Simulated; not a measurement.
# A computed series for TeO2: response to strain

Take TeO₂ (space group P2_12_12_1, No. 19; a = 4.844 Å, b = 4.847 Å, c = 7.706 Å) as the base. Axes: x, y, z lie along a, b, c of the conventional cell.

Strains are applied to the cell and any free atomic positions relax; under biaxial strain the out-of-plane vector relaxes too; under stress the whole cell relaxes.

Computed with r2SCAN, no spin-orbit coupling, earlier PAW set.

Notes on the quantities. energy relative to the base: free energy F; pressure: mean of the normal stresses, compression positive.

| variant | gap character | shortest interatomic distance | energy relative to the base | pressure |
|---|---|---|---|---|
| base | indirect, k = (1/3, 0, 0) in the run's primitive reciprocal basis → k = (0.167, 0.167, 0) in the run's primitive reciprocal basis | 1.882 Å | 0 meV/atom | 0.00 GPa |
| biaxial strain +1.41 %, plane normal [001], relaxed out of plane | indirect, Γ–X (60 % along) → k = (0.167, 1/3, 0) in the run's primitive reciprocal basis | 1.880 Å | – | -0.78 GPa |
| isotropic strain +2.17 % | – | 1.876 Å | +6.8 meV/atom | -1.96 GPa |
| uniaxial strain ε_yy = +2.56 % | indirect, Γ–X (60 % along) → k = (0.167, 1/3, 0) in the run's primitive reciprocal basis | 1.879 Å | +1.6 meV/atom | -0.90 GPa |
| uniaxial strain ε_zz = +0.71 % | indirect, k = (1/3, 0, 0) in the run's primitive reciprocal basis → k = (0.167, 0.167, 0) in the run's primitive reciprocal basis | 1.881 Å | +0.2 meV/atom | -0.28 GPa |
| tensor shear ε_xz = −1.53 % | indirect, k = (0, 1/3, 0) in the run's primitive reciprocal basis → k = (0.167, 0.167, 0) in the run's primitive reciprocal basis | 1.880 Å | +1.1 meV/atom | -0.02 GPa |
| uniaxial stress, 0.5 GPa compression along x | indirect, k = (1/3, 0, 0) in the run's primitive reciprocal basis → k = (0.167, 1/3, 0) in the run's primitive reciprocal basis | 1.881 Å | +0.7 meV/atom | – |

Spin-orbit coupling, missing from the scalar runs, can matter with Te. Stability under load was not tested beyond the relaxation. Labels are those of the standard path for the cell's own space group.
